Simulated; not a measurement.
**YGa2: pressure 15 GPa**

The reference is YGa₂ (space group P6/mmm, No. 191; a = 4.167 Å, c = 4.028 Å).

Perturbation: cell and atoms relaxed at a pressure of 15 GPa.

All numbers come from an electronic-structure code, PBEsol, PAW, cutoff 420 eV, scalar-relativistic without spin-orbit coupling. Settings: 13×13×12 k-points, 0.05 eV Fermi–Dirac smearing.

```json
{
  "volume_per_atom": "17.03 Å³ (base 20.19 Å³)",
  "density": "7.42 g/cm³ (base 6.26 g/cm³)",
  "lattice_parameter_a": "4.173 Å (base 4.167 Å)",
  "c/a ratio": "0.812 (base 0.967)",
  "shortest_interatomic_distance": "2.409 Å (base 2.406 Å)",
  "band_gap": "zero (base zero)"
}
```

Cost of the whole job for the changed cell (relaxation, final SCF and bands): very roughly 50 core-seconds.

Load acts through the strain it causes; cell and atoms are relaxed under it. Whether these cells are dynamically stable was not tested. Competing high-pressure phases were not computed. The final runs are not spin-polarised.
